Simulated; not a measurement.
This concerns the formation energy of ZrS2 (CdI2 type, P-3m1) from the elements. Reaction: 2 S (Fddd) + Zr (hcp) → ZrS2 (CdI2 type). Negative: the products are lower in energy. The value is per atom of the solid.

ZrS2 (CdI2 type, P-3m1), 3 atoms in the cell, k-point mesh 12×12×6 on the run's own vectors.
```cif
data_S2Zr
_chemical_formula_sum 'Zr1 S2'
_space_group_name_H-M_alt 'P 1'
_space_group_IT_number 1
_cell_length_a 3.63467
_cell_length_b 3.63467
_cell_length_c 5.72087
_cell_angle_alpha 90.000
_cell_angle_beta 90.000
_cell_angle_gamma 120.000
loop_
_space_group_symop_operation_xyz
  'x, y, z'
loop_
_atom_site_label
_atom_site_type_symbol
_atom_site_fract_x
_atom_site_fract_y
_atom_site_fract_z
_atom_site_occupancy
Zr1 Zr 0.00000 0.00000 0.00000 1
S1 S 0.66667 0.33333 0.74470 1
S2 S 0.33333 0.66667 0.25530 1
```

S (Fddd), 32 atoms in the cell, k-point mesh 4×4×4 on the run's own vectors. Conventional cell: a = 10.3211 Å, b = 12.6924 Å, c = 24.3750 Å, α = β = γ = 90.00°.

Zr (hcp, P6₃/mmc), 2 atoms in the cell, k-point mesh 24×24×12 on the run's own vectors. Conventional cell: a = b = 3.1825 Å, c = 5.1202 Å, α = β = 90.00°, γ = 120.00°.

Plane-wave PAW calculations with the program, its default PAW set, cutoff 500 eV. The structures are at rest with PBE+D3(BJ); other levels are single points on them, but for the rows marked own geometry. Neutral cells; Fermi-Dirac smearing of at most 0.10 eV in the solids, energies taken to zero width. The lattices are those relaxed with PBE+D3(BJ), so at other levels the solids can be strained, which adds to the spread. Larger cells are relaxed from a start prepared with the learned potential CHGNet, on a coarser mesh till forces fall under 0.03 eV/Å, which some starts already meet. A dispersion term (D3(BJ), or D4 for r2SCAN) was computed beside these levels and is taken off wherever the name lacks it. Static lattices, no vibrational contributions. Cells are local rest points, mostly with their start's symmetry.

Problem. Estimate the value that r2SCAN returns for this input.

Solution. -1.79 eV/atom, for 2 S (Fddd) + Zr (hcp) → ZrS2 (CdI2 type).

Problem. What do the other levels give, and how wide is the spread?

Solution. 
```csv
Level,value (eV/atom),less r2SCAN
r2SCAN+D4,-1.81,-0.02
r2SCAN+D4 (own geometry),-1.81,-0.02
```

The levels shown span 0.02 eV/atom, from r2SCAN+D4 (-1.81) to r2SCAN (-1.79).
